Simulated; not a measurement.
Cl on the 1x1 (110) surface of bcc Ta, one in a 2x2 cell, energies for each (31.2 Å²). Energies are against ½ Cl2(g), without zero-point or thermal terms; each row is named by its start.

Method: PBE (plane waves to 420 eV, PAW).

Set-up: 17 atoms, 6.8 Å thick at the start under the adsorbate (thin: gaps and levels are the slab's own); mesh 5x5x1; 0.1 eV smearing; dipole correction on; 8 atoms held, the rest relaxed; each run with such symmetry as its start has; no spin, no spin-orbit, no U, no dispersion correction.

A negative adsorption energy means that the adsorbate is more stable on the surface than in its reference. Heights count from the host atoms within 0.3 Å of the top one.

```
starting site              E_ads (eV)  height (Å)  nearest host atom (Å)  bonded to  Δ work function (eV)  lateral drift (Å)
-------------------------  ----------  ----------  ---------------------  ---------  --------------------  -----------------
top Ta                            ___        2.32                Ta 2.32         Ta                  0.29                0.0
hollow Ta-Ta-Ta                   ___        1.85                Ta 2.56       4 Ta                 -0.44                0.2
bridge Ta-Ta (span 2.9 Å)       -2.81        2.09                Ta 2.51       2 Ta                 -0.27                0.0
bridge Ta-Ta (span 3.3 Å)       -3.19        1.83                Ta 2.53       4 Ta                   ___                0.0
```

### Question
Some entries are withheld; supply them.

### Answer

- top Ta, E_ads (eV): -2.35
- hollow Ta-Ta-Ta, E_ads (eV): -3.20
- bridge Ta-Ta (span 3.3 Å), Δ work function (eV): -0.43
